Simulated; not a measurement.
Amorphous Hf18O36Ag, 55 atoms at 8.93 g/cm³, one PBE-relaxed geometry, zone centre. Methods: PBE, scalar-relativistic without spin-orbit coupling; r2SCAN, scalar-relativistic without spin-orbit coupling; HSE06, scalar-relativistic without spin-orbit coupling. Plane waves to 420 eV (r2SCAN 500 eV); exact exchange is cut at the cell's faces. In the spin-polarised cell the level spacing at the Fermi energy can part levels of unlike spin. The spacing shifts with the k-points sampled, so it is a value of this cell and mesh.

It comes from a melt-quench run on a machine-learned potential (CHGNet), relaxed afterwards by DFT. O atoms were pushed apart under 1.9 Å during the dynamics, to hinder bonds among them. The hot cell started wider than the set density and was brought back towards it in steps. It is the lowest in DFT energy of 2 quenches. It is a model cell: composition and starting density were chosen by hand, and all elements were melted together. No dispersion term was used. Its density started from a set value of 9.04 and ended at 8.93 g/cm³. Cooling (nominally 380 K/ps over its main leg) ran many orders faster than in experiment, which tends to leave more defects and strain. Values belong to this one cell and scatter from quench to quench. The volume was free in the relaxation, at fixed shape. Stress components on the final sampling reach 1.4 GPa. On a 2×2×2 Γ-centred mesh force components of up to 0.20 eV/Å stay, since the relaxation ran on the zone centre alone.

The relaxation ran on the zone centre alone. At PBE the level spacing at the Fermi energy is 0.22 eV on a 2×2×2 Γ-centred mesh, and the spacing at the zone centre alone 0.46 eV.

Question: What zone-centre spacing does r2SCAN give, roughly?

Answer: 0.76 eV (+0.30 eV against PBE).

Question: What zone-centre spacing does HSE06 give, roughly?

Answer: 1.30 eV (+0.83 eV against PBE).

The highest filled and the lowest empty state spread over these numbers of atoms (participation numbers): PBE: 8.3 and 9.8; r2SCAN: 7.4 and 10.1; HSE06: 7.4 and 10.8.
